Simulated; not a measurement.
Terminations of the (111)A surface of zinc-blende GaP (Ga plane on top), measured from the surface '2x2 with 3 H on 4 top atoms'. Atoms come from or go to: H: ½ H2(g), N: ½ N2(g), O: ½ O2(g), P: black phosphorus, Si: silicon. ΔE is the energy of forming the row's surface from that one (negative: more stable at these reservoirs); the vacuum level's shift is aligned on the shared bottom. No zero-point or thermal terms. These are constructed structures in small cells; real faces may alloy, dewet or reconstruct in larger ones, and not all known structures of the face are among them. Slabs of about 13 Å with all that they carry, Fermi-Dirac smearing of 0.025 eV. Bottom of the slabs: H caps. Relaxed from the named starts with such symmetry as they have, on meshes of like density; energies extrapolated to zero smearing; no spin-orbit coupling, no U. Spin-polarised runs, if any, are marked in brackets, and their order is one that fits the cell; the others ran without spin. Where a second, spin-polarised start was run, the lower counts. A dash marks a value that is undefined for that row (no clear gap, or no work function of a gapped slab) or was not read reliably on its mesh.

The numbers are results of PBE (plane waves to 420 eV, PAW), not measurements.

```json
[
 {"surface": "2x2 with 1 H on 4 top atoms", "atoms added per 1x1": "-0.5 H", "ΔE per 1x1 (eV)": "0.49", "slab gap (eV)": "–", "shift of the vacuum level (eV)": "-0.46", "work function (eV)": "4.13"},
 {"surface": "2x2 Si adatom at T4 [spin, 1.0 μB a cell]", "atoms added per 1x1": "-0.75 H, +0.25 Si", "ΔE per 1x1 (eV)": "0.64", "slab gap (eV)": "0.25", "shift of the vacuum level (eV)": "-0.44", "work function (eV)": "–"},
 {"surface": "2x2 with 3 NH2 on 4 top atoms", "atoms added per 1x1": "+0.75 H, +0.75 N", "ΔE per 1x1 (eV)": "___", "slab gap (eV)": "1.31", "shift of the vacuum level (eV)": "-0.43", "work function (eV)": "–"},
 {"surface": "2x2 Si adatom at H3 [spin, 0.8 μB a cell]", "atoms added per 1x1": "-0.75 H, +0.25 Si", "ΔE per 1x1 (eV)": "0.65", "slab gap (eV)": "–", "shift of the vacuum level (eV)": "-0.41", "work function (eV)": "4.39"},
 {"surface": "2x2 with 3 OH on 4 top atoms [spin start, no net moment]", "atoms added per 1x1": "+0.75 O", "ΔE per 1x1 (eV)": "___", "slab gap (eV)": "1.37", "shift of the vacuum level (eV)": "0.70", "work function (eV)": "–"},
 {"surface": "2x2 P adatom at T1 (2 Ga–P bonds formed) [spin start, no net moment]", "atoms added per 1x1": "-0.75 H, +0.25 P", "ΔE per 1x1 (eV)": "0.37", "slab gap (eV)": "0.72", "shift of the vacuum level (eV)": "0.03", "work function (eV)": "–"},
 {"surface": "NH2 on every top atom [spin start, no net moment]", "atoms added per 1x1": "+1.25 H, +1 N", "ΔE per 1x1 (eV)": "-0.81", "slab gap (eV)": "–", "shift of the vacuum level (eV)": "-0.20", "work function (eV)": "5.37"}
]
```

### Question
What belongs in the gaps?

### Answer

- 2x2 with 3 NH2 on 4 top atoms, ΔE per 1x1 (eV): -0.68
- 2x2 with 3 OH on 4 top atoms [spin start, no net moment], ΔE per 1x1 (eV): -2.03
